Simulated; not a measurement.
A geometry from early in the relaxation of a constructed model of the (111) surface of fcc Rh, (√3x√3)R30° surface alloy, Mn on one Rh site of the top plane (bottom of the slab: a bare face, its two planes held).

```
CELL_PARAMETERS angstrom
      4.06233     2.34539     0.00000
     -4.06233     2.34539     0.00000
      0.00000     0.00000    27.50000
ATOMIC_POSITIONS crystal
  Rh 0.00000 0.66667 0.29909
  Rh 0.33333 0.33333 0.29909
  Rh 0.66667 0.00000 0.29909
  Rh 0.00000 0.33333 0.37950
  Rh 0.33333 0.00000 0.37950
  Rh 0.66667 0.66667 0.37950
  Rh 0.00000 0.00000 0.45990
  Rh 0.33333 0.66667 0.45990
  Rh 0.66667 0.33333 0.45990
  Rh 0.00000 0.66667 0.54031
  Rh 0.33333 0.33333 0.54031
  Rh 0.66667 0.00000 0.54031
  Rh 0.00000 0.33333 0.62072
  Rh 0.33333 0.00000 0.62072
  Rh 0.66667 0.66667 0.62072
  Mn 0.00000 0.00000 0.70091
  Rh 0.33333 0.66667 0.70091
  Rh 0.66667 0.33333 0.70091
```

Slab: 18 atoms, 11.1 Å thick at the start with caps and adatoms (thin: gaps and levels are the slab's own); k 9x9x1, smearing 0.1 eV, dipole-corrected; one frame; start symmetry kept, larger cells not searched; spin-polarised, no spin-orbit, no U.

Which of the free atoms feel forces over three tenths of the largest in PBE run with an electronic-structure code, and what are they? Held atoms (counted from 1): 1, 2, 3, 4, 5, 6.



```tsv
atom	Fx (eV/Å)	Fy	Fz
Rh17	0.00	0.00	-0.33
Rh18	0.00	0.00	-0.33
Rh13	0.11	-0.07	0.21
Rh14	-0.11	-0.07	0.21
Rh15	0.00	0.13	0.21
Rh8	0.00	0.00	-0.24
Rh9	0.00	0.00	-0.24
```
